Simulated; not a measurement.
By hand: formation energy of the neutral Mg_Ti + V_O in BaSrTi2O6 (Fm-3m)

Subject: the formation energy of the neutral Mg_Ti + V_O in BaSrTi2O6 (Fm-3m). Reaction: Mg (hcp) + 4 BaSrTi2O6 (Fm-3m) → cell A + Ti (hcp) + 1/2 O2 (gas).

A: a supercell of 40 sites of BaSrTi2O6 (Fm-3m) with one empty O site between the Mg and a Ti; Mg on a Ti site (5 O at 1.95–2.06 Å); the closest two of these centres are 2.1 Å apart; the host is a structure built by hand that this text hasn't matched to a measured one; spin state with PBE: run without spin.

Method: PAW, neutral cells at 0 K with nuclei at rest, on structures from PBE. The program runs with its default PAW set. Other levels take these structures. The lattices are those relaxed with PBE, so at other levels the solids can be strained, which adds to the spread. Larger cells are relaxed from a start prepared with the learned potential CHGNet, on a coarser mesh till forces fall under 0.03 eV/Å, which some starts already meet. A dispersion term (D3(BJ), or D4 for r2SCAN) was computed beside these levels and is taken off wherever the name lacks it. The runs are scalar-relativistic, without spin-orbit coupling. The cell is small for its defects, so this is an ordered compound on the host's lattice rather than an isolated defect. The host is held in its cubic symmetry, though cubic titanates of this kind tend to be unstable to distortion at 0 K. Cell A has a polar axis and can take up part of such a distortion, which would make the formation energy too low. The value holds for the reservoirs listed; other chemical potentials shift it. Cell A has symmetry Cmm2 and got no random move, so less symmetric positions, which may lie lower, weren't tried.

Total energies of the cells in eV, at zero smearing width. They compare only within one column; the weights balance every element.

```tsv
cell	atoms	weight	r2SCAN	PBE+D3(BJ)
A: BaSrTi2O6:Mg_Ti + V_O	39	+1	-70683.49366	-70519.49853
Ti (hcp)	2	+1/2	-5008.73695	-5000.53140
Mg (hcp)	2	−1/2	-3852.81142	-3848.17274
BaSrTi2O6 (Fm-3m)	40	−1	-71833.64100	-71666.37012
O2 (gas)	2	+1/2	-1131.96020	-1129.94420
```

r2SCAN: (-70683.49366) + 1/2 × (-5008.73695) − 1/2 × (-3852.81142) − (-71833.64100) + 1/2 × (-1131.96020) = 6.204 eV.

PBE+D3(BJ): (-70519.49853) + 1/2 × (-5000.53140) − 1/2 × (-3848.17274) − (-71666.37012) + 1/2 × (-1129.94420) = 5.720 eV.
